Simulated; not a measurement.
**Band edges of wurtzite BN (P6_3mc) under uniaxial stress along c**

Cell and atoms are relaxed with PBEsol to each stress (compression positive); bands and masses by PBE, rigid bands (plane waves, PAW, scalar-relativistic). Strains are changes of length against the unloaded cell.

```yaml
crystal:
  lattice:
    - [2.54101, 0.00000, 0.00000]
    - [-1.27050, 2.20058, 0.00000]
    - [0.00000, 0.00000, 4.20329]
  atoms:
    - { symbol: B, position: [0.33333, 0.66667, 0.00027] }
    - { symbol: B, position: [0.66667, 0.33333, 0.50027] }
    - { symbol: N, position: [0.33333, 0.66667, 0.37473] }
    - { symbol: N, position: [0.66667, 0.33333, 0.87473] }
```

| stress (GPa) | strain c (%) | strain basal x (%) | gap (eV) | mₑ* c | mₑ* basal x | mₕ* c | mₕ* basal x |
|---|---|---|---|---|---|---|---|
| -18.00 | 1.85 | -0.10 | 5.159 | 0.32 | 0.51 | 1.37 | 0.80 |
| -9.00 | 0.89 | -0.05 | 5.169 | 0.31 | 0.51 | 1.33 | 0.82 |
| 0 | 0 | 0 | 5.192 | 0.31 | 0.52 | 1.29 | 0.83 |
| 9.00 | -0.84 | 0.05 | 5.223 | 0.30 | 0.52 | 1.25 | 0.85 |
| 18.00 | -1.64 | 0.10 | 5.261 | 0.30 | 0.52 | 1.22 | 0.88 |

c is the direction of the load; basal y strains as basal x. Masses are conductivity masses at 300 K in electron masses.

**Question.** From the two loads next to zero, find the Young modulus and the ratio of transverse to axial strain.

**Answer.** Between -9.00 and 9.00 GPa the strain along c changes by -1.73 % and that along basal x by 0.10 %. The modulus is 18.00/0.0173 = 1040 GPa and the ratio of the strains 0.06 (PBEsol, atoms relaxed).

**Question.** How fast does the gap move on either side of zero load?

**Answer.** Under tension, (5.159 − 5.192) eV over -18.00 GPa = 2 meV/GPa, or about -1.8 eV per unit strain; under compression, (5.261 − 5.192) eV over 18.00 GPa = 4 meV/GPa, or about -4.2 eV per unit strain. The two slopes part by 2 meV/GPa; gaps are resolved to about 0.01 eV, which allows 1 meV/GPa, so they differ.

Masses are those of dilute carriers in rigid bands with one relaxation time, without polarons. Third decimals of gaps are kept for the arithmetic. Spin-orbit coupling is left out. Every relaxation keeps the wurtzite phase (space group P6_3mc under this load), so a transition, a distortion that breaks the symmetry or fracture can't show. Wurtzite isn't the common bulk form of this compound.
